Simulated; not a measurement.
NH2 on the 1x1 (111) surface of fcc Ag, one in a 2x2 cell, energies for each (29.8 Å²). Energies are against NH3(g) − ½ H2(g), without zero-point or thermal terms; each row is named by its start.

Level of theory: PBE (plane waves to 420 eV, PAW).

Problem. Which site binds most strongly?
(A) hollow Ag-Ag-Ag over Ag at depth 2.4 Å
(B) bridge Ag-Ag (span 2.9 Å)
(C) hollow Ag-Ag-Ag over Ag at depth 4.7 Å

Solution. B, bridge Ag-Ag (span 2.9 Å). Adsorption energies: bridge Ag-Ag (span 2.9 Å) 0.95 eV; hollow Ag-Ag-Ag over Ag at depth 4.7 Å 1.14 eV; hollow Ag-Ag-Ag over Ag at depth 2.4 Å 1.16 eV. Both hollow starts were relaxed with a mirror plane kept, so they need not be true minima; in C the N ended 0.3 Å off the hollow, closer to one Ag atom.
